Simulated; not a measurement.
**Density of states at the Fermi level (states/eV per atom)**

Cell A: Co2Si (Pnma), 12 atoms in the cell; spin state with PBE: parallel moments, net moment 2.4 μB a cell, k-point mesh 10×8×6 on the run's own vectors. Conventional cell: a = 4.883 Å, b = 3.711 Å, c = 7.041 Å, α = 90.00°, β = 90.00°, γ = 90.00°.

Cell B: CoSi2 (Fm-3m), 3 atoms in the cell; spin state with PBE: no moments, k-point mesh 12×12×12 on the run's own vectors. Conventional cell: a = 5.3595 Å, b = 5.3595 Å, c = 5.3595 Å, α = 90.00°, β = 90.00°, γ = 90.00°.

All numbers come from an electronic-structure code, plane waves with PAW, the program's default PAW set, cutoff 420 eV, 500 eV for r2SCAN. The structures are at rest with PBE; other levels are single points on them. Neutral cells; Fermi-Dirac smearing of at most 0.05 eV in the solids, energies taken to zero width. The lattices are those relaxed with PBE, so at other levels the solids can be strained, which adds to the spread. The structures are the rest points that the relaxations reached, not proven lowest. Spin states are those reached from the starting moments, not proven ground states. A dispersion term ran beside these levels; it doesn't touch the electrons. Cell A has a net moment of 6.1 μB with r2SCAN and 2.4 μB with PBE. Both spins, broadened by a Gaussian of 0.2 eV on the run's mesh.

```tsv
cell	PBE	r2SCAN
A	0.97	…
B	0.36	0.34
```

Question: Fill in the missing entries.

Answer: 
- A, r2SCAN: 0.61
